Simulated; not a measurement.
Consider Ir in the fcc (Cu type) structure (space group Fm-3m, No. 225; a = 3.8708 Å). Axes: x, y, z lie along the cube axes.

The values are results of PBE, no spin-orbit coupling, not measurements.

One change was made to it. Results:

The energy increases by 4.2 meV/atom; the pressure goes from zero to -5.5 GPa.

Problem. What was done to the base?
(A) uniaxial strain ε_xx = +0.33 %, other cell strains held at zero
(B) isotropic strain +0.55 %
(C) tensor shear ε_yz = −0.94 %
(D) biaxial strain −1.43 %, plane normal [001], out-of-plane cell length relaxed

Solution. B, isotropic strain +0.55 %. For comparison, the pressure in the other runs: tensor shear ε_yz = −0.94 % gives 0.2 GPa; uniaxial strain ε_xx = +0.33 % gives -1.1 GPa; biaxial strain −1.43 %, plane normal [001] gives 6.6 GPa.

Without a gap, meshes like the base's 21×21×21 leave anisotropic stresses uncertain by several tenths of a GPa, and small strain energies with them. The final runs are not spin-polarised.
